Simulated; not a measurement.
Reference: WO₃ (Pm-3m), r2SCAN with spin-orbit coupling, rigid bands (plane waves, PAW); axes and stresses refer to this cell.

```xyz
4
Lattice="3.7964 0.0000 0.0000 0.0000 3.7964 0.0000 0.0000 0.0000 3.7964" Properties=species:S:1:pos:R:3 pbc="T T T"
W      0.0000     0.0000     0.0000
O      0.0000     0.0000     1.8982
O      1.8982     0.0000     0.0000
O      0.0000     1.8982     0.0000
```

The Seebeck coefficient, n-type 1e19 cm⁻³ is -228 μV/K and the electron conductivity mass is 0.30 mₑ. The band gap is 0.75 eV.

```tsv
Change	Seebeck coefficient, n-type 1e19 cm⁻³	electron conductivity mass	band gap
biaxial stress xx = yy = 1 GPa (compression positive)	-228 μV/K	___	0.75 eV
biaxial stress xx = yy = 2 GPa (compression positive)	___	___	0.75 eV
hydrostatic pressure 2 GPa	-228 μV/K	0.30 mₑ	0.76 eV
```

Problem. Complete the blanks.

Solution. 
- biaxial stress xx = yy = 1 GPa (compression positive), electron conductivity mass: 0.30 mₑ
- biaxial stress xx = yy = 2 GPa (compression positive), Seebeck coefficient, n-type 1e19 cm⁻³: -228 μV/K
- biaxial stress xx = yy = 2 GPa (compression positive), electron conductivity mass: 0.30 mₑ

Masses are for dilute carriers at 300 K, harmonic means over directions unless an axis is named. Seebeck coefficients are for the stated density at 300 K, with one relaxation time for all states and whether or not that doping can be reached. Stresses and pressures are the targets of the relaxation.  The structure type is held under load, also where the real crystal would transform.

WO3 (Pm-3m) is not the form stable at room temperature and pressure; it is a metastable, high-pressure, high- or low-temperature or hypothetical form.
